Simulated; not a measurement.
Cell and atoms of amorphous Al$_{28}$O$_{45}$In$_{2}$:

```
CELL_PARAMETERS angstrom
      9.49677     0.00000     0.00000
      0.00000     9.49677     0.00000
      0.00000     0.00000     9.49677
ATOMIC_POSITIONS crystal
  Al 0.25365 0.04497 0.55311
  Al 0.00560 0.08299 0.74633
  Al 0.34898 0.75200 0.70691
  Al 0.94669 0.59534 0.02744
  Al 0.58370 0.27099 0.75656
  Al 0.45245 0.58228 0.23694
  Al 0.72644 0.06908 0.20498
  Al 0.50526 0.24863 0.19169
  Al 0.57573 0.91450 0.67906
  Al 0.24189 0.73816 0.03541
  Al 0.12555 0.57138 0.74435
  Al 0.87823 0.40893 0.74346
  Al 0.66110 0.81994 0.00670
  Al 0.42270 0.90896 0.29448
  Al 0.27949 0.27980 0.76140
  Al 0.92918 0.56538 0.51420
  Al 0.12392 0.07315 0.26724
  Al 0.60665 0.10232 0.46597
  Al 0.72010 0.62542 0.27550
  Al 0.87444 0.79635 0.77472
  Al 0.24669 0.41608 0.04217
  Al 0.97828 0.92383 0.06686
  Al 0.02887 0.41445 0.29046
  Al 0.70022 0.39780 0.04908
  Al 0.40919 0.34879 0.48479
  Al 0.60479 0.56958 0.57932
  Al 0.24530 0.61532 0.42245
  Al 0.91516 0.23494 0.47446
  O  0.33318 0.46122 0.36098
  O  0.32812 0.25552 0.11534
  O  0.87231 0.40294 0.40059
  O  0.54037 0.43393 0.13895
  O  0.78357 0.10695 0.39302
  O  0.83200 0.69511 0.40096
  O  0.35629 0.73209 0.33049
  O  0.59758 0.72232 0.16288
  O  0.25977 0.62374 0.60540
  O  0.23875 0.43464 0.85068
  O  0.06285 0.23254 0.34802
  O  0.03629 0.44411 0.62733
  O  0.05342 0.74626 0.06800
  O  0.79922 0.71456 0.92724
  O  0.07222 0.44120 0.11262
  O  0.81047 0.52511 0.13751
  O  0.95796 0.94539 0.86322
  O  0.33680 0.88505 0.10056
  O  0.07349 0.57643 0.37694
  O  0.97537 0.51707 0.86488
  O  0.99161 0.71400 0.64973
  O  0.27560 0.01902 0.36647
  O  0.43410 0.22163 0.85342
  O  0.60516 0.11931 0.65006
  O  0.89346 0.22165 0.66965
  O  0.16564 0.14544 0.81515
  O  0.99132 0.94260 0.27943
  O  0.54228 0.93154 0.45363
  O  0.77567 0.52589 0.63355
  O  0.70326 0.23221 0.12766
  O  0.71859 0.35877 0.86224
  O  0.53637 0.04699 0.20538
  O  0.56188 0.90357 0.87433
  O  0.06403 0.02368 0.57439
  O  0.78864 0.93705 0.09536
  O  0.76723 0.88621 0.64962
  O  0.35417 0.93409 0.66508
  O  0.10776 0.06217 0.08190
  O  0.23352 0.71916 0.84939
  O  0.52816 0.71590 0.66615
  O  0.31940 0.58136 0.09562
  O  0.29562 0.23188 0.57913
  O  0.52126 0.24632 0.38251
  O  0.58609 0.56320 0.39037
  O  0.51286 0.40679 0.63379
  In 0.90845 0.88449 0.47279
  In 0.31622 0.06650 0.97801
```

Methods: PBE, scalar-relativistic without spin-orbit coupling; r2SCAN, scalar-relativistic without spin-orbit coupling; HSE06, scalar-relativistic without spin-orbit coupling. Neutral PBE cell, which sets geometry, pressure and energy: sampling: a 2×2×2 Γ-centred mesh; Fermi-Dirac width 0.02 eV; no spin polarisation. Exact exchange is cut at the faces of this 9 Å cell, which leaves hybrid gaps a finite-size error.

The cell was made by melting and quenching with the CHGNet potential and then relaxed with DFT. O atoms were pushed apart under 1.9 Å during the dynamics, to hinder bonds among them. The hot cell started wider than the set density and was brought back towards it in steps. It is the lowest in DFT energy of 2 quenches. It is a model cell: composition and starting density were chosen by hand, and all elements were melted together. No dispersion term was used. Its density started from a set value of 3.40 and ended at 3.31 g/cm³. The quench (nominally 280 K/ps over its main leg) was far faster than any real one, so the model tends to hold more defects than a real film. Values belong to this one cell and scatter from quench to quench. The volume was free in the relaxation, at fixed shape.

### Question
Give the pressure and the spacing of the highest filled and lowest empty levels.

### Answer

Pressure on a 2×2×2 Γ-centred mesh: -0.02 GPa
Largest force and stress component on that mesh (the relaxation ran on the zone centre alone): 0.04 eV/Å and 2.5 GPa
Level gap on a 2×2×2 Γ-centred mesh (PBE): 2.89 eV
Level gap at the zone centre (PBE): 2.89 eV
Level gap at the zone centre (r2SCAN): 3.47 eV
Level gap at the zone centre (HSE06): 4.54 eV
Distance between the nearest levels spread over more than a fifth of the atoms or a third of the atoms of their main element (six at least) (PBE, zone centre): 3.30 eV

### Question
At PBE and the zone centre, how localised are the states just below and above the Fermi level (participation number: the atoms over which a state spreads)?

### Answer
The highest filled state is spread over 2.6 atoms' worth, largest on O61, with weights by element (charge in smoothed Voronoi cells) O 0.95, Al 0.05, In 0.00. The lowest empty state is spread over 24.9 atoms' worth, largest on In75, with weights by element (charge in smoothed Voronoi cells) O 0.56, Al 0.24, In 0.21.

At PBE the levels at the filled edge of the gap are localised (band-tail or defect states), and the nearest spread-out levels lie 3.3 eV apart at the zone centre.

Neighbours within Al-Al 2.66 Å, Al-O 2.28 Å, Al-In 2.89 Å, O-O 1.58 Å, O-In 2.50 Å, In-In 3.12 Å count as bonded. Two cations that share two anions don't count as bonded, nor two that share one unless they lie closer than Al-Al 2.59 Å, Al-In 2.81 Å, In-In 3.04 Å.

Added carriers, by PBE, scalar-relativistic without spin-orbit coupling on the zone centre alone. Charged cells keep the cell fixed and stand in a uniform background, with no image correction, at a width of 0.01 eV; where the count is odd the moment is locked at 1 μB, unless the neutral cell bore moments. Each starts from the undistorted neutral geometry alone. PBE's self-interaction favours spread-out carriers, so it can miss traps that a hybrid finds.

### Question
What happens at PBE when the cell takes an extra electron and the atoms relax?

### Answer
Relaxation lowers the charged cell by 0.14 eV. The largest moves are O46 0.14 Å, O54 0.11 Å, In75 0.10 Å, O51 0.10 Å. The level that holds the added charge spreads over 13.7 atoms' worth, most on In75 (weight 0.23): a partly localised carrier. No bond crosses its cut-off with a change of over 0.15 Å (metal-metal contacts aside). Made neutral again at that geometry, the cell lies +0.26 eV from the neutral start.

### Question
What happens at PBE when the cell takes a hole and the atoms relax?

### Answer
Relaxation lowers the charged cell by 0.14 eV. The largest moves are O61 0.23 Å, Al9 0.16 Å, In75 0.16 Å, Al13 0.11 Å. The level that was emptied spreads over 4.2 atoms' worth, most on O61 (weight 0.46): a localised (trapped) carrier, which neighbours of that atom can share. No bond crosses its cut-off with a change of over 0.15 Å (metal-metal contacts aside). Made neutral again at that geometry, the cell lies +0.44 eV from the neutral start.
